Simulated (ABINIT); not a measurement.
**Short convergence ladders for a (111) slab of CaF2 (cut from a parent of space group no. 225; 6 atoms in the cell)**

```
CaF2
1.0
    3.88011     0.00000     0.00000
    1.94005     3.36027     0.00000
    0.00000     0.00000    18.75210
Ca F
2 4
Direct
  0.00000   0.00000   0.41553
  0.33333   0.33333   0.58447
  0.66667   0.66667   0.37329
  0.33333   0.33333   0.45776
  0.00000   0.00000   0.54224
  0.66667   0.66667   0.62671
```

Base method: PBE, norm-conserving pseudopotentials (PseudoDojo nc-sr-05 PBE standard) (plane waves; ABINIT).

Base settings: pseudos = [Ca.upf, F.upf]; ecut = 42 Ha; ixc = 11; occopt = 3; tsmear = 0.00073499 Ha; ngkpt = 3 3 1; nshiftk = 1; shiftk = 0 0 0; potentials = PseudoDojo nc-sr-05 PBE standard; nband = 31.

The count of work is k-points × plane waves × bands × iterations; it is no time. Core times come from one kind of shared machine, to one figure; runs under 30 s give none.

**The vacuum**

The mesh stays at the base's, so the ladder's end is converged at best in this setting alone.

Only quantities that move along the ladder and can be compared are tabulated; the gap is left out on so coarse a mesh.

| vacuum between outermost atoms (Å) | free energy less the last step's (meV/atom) | largest difference of a force vector from the last step's (eV/Å) | count of work / last | core time / last (rough) |
|---|---|---|---|---|
| 3.0 | 10.92 | 0.120 | 0.097 | 0.05 |
| 5.0 | 0.08 | 0.001 | 0.15 | 0.2 |
| 7.0 | 0.00 | 0.000 | 0.20 | 0.1 |
| 14.0 | 0.00 | 0.000 | 0.49 | 0.4 |
| 25.0 | 0.00 | 0.000 | 1.0 | 1 |

Smallest vacuum between outermost atoms (Å) that holds the free energy within 0.5 meV/atom of the last step, with all finer ones: 5.0, at 0.15 of the last step's count of work and about 0.2 of the last step's time; the step before is off by 11 meV/atom.

Smallest vacuum between outermost atoms (Å) that holds the forces within 0.01 eV/Å of the last step, with all finer ones: 5.0, at 0.15 of the last step's count of work and about 0.2 of the last step's time; the step before is off by 0.12 eV/Å.

**The k-point mesh**

Only quantities that move along the ladder and can be compared are tabulated.

```csv
ngkpt,free energy less the last step's (meV/atom),largest difference of a force vector from the last step's (eV/Å),count of work / last,core time / last (rough)
2 2 1,6.56,0.028,0.15,0.1
3 3 1,0.22,0.001,0.23,0.2
5 5 1,0.00,0.000,0.46,0.6
6 6 1,0.00,0.000,0.60,0.4
8 8 1,0.00,0.000,1.0,1
```

Coarsest ngkpt that holds the free energy within 0.5 meV/atom of the last step, with all finer ones: 3 3 1, at 0.23 of the last step's count of work and about 0.2 of the last step's time; the step before is off by 6.6 meV/atom.

Coarsest ngkpt that holds the forces within 0.01 eV/Å of the last step, with all finer ones: 3 3 1, at 0.23 of the last step's count of work and about 0.2 of the last step's time; the step before is off by 0.028 eV/Å.

**The plane-wave cutoff**

The mesh stays at the base's, so the ladder's end is converged at best in this setting alone.

Only quantities that move along the ladder and can be compared are tabulated; the gap is left out on so coarse a mesh.

```csv
ecut,free energy less the last step's (meV/atom),largest difference of a force vector from the last step's (eV/Å),count of work / last,core time / last (rough)
21 Ha,2473.21,0.087,0.21,0.1
29 Ha,192.19,0.011,0.40,0.3
42 Ha,0.20,0.000,0.61,0.7
50 Ha,0.00,0.000,1.0,1
```

Coarsest ecut that holds the forces within 0.02 eV/Å of the last step, with all finer ones: 29 Ha, at 0.40 of the last step's count of work and about 0.3 of the last step's time; the step before is off by 0.087 eV/Å.

Coarsest ecut that holds the free energy within 1 meV/atom of the last step, with all finer ones: 42 Ha; the step before is off by 190 meV/atom.

On the base run: the starting cell has typed, rounded lattice constants, without a prior relaxation at this level. The slab is cut from that crystal, and its faces are unrelaxed. Its lattice was rescaled by up to half a per cent. Spin polarisation is off, though cut faces can carry moments; a gap of a slab can lie between surface states.
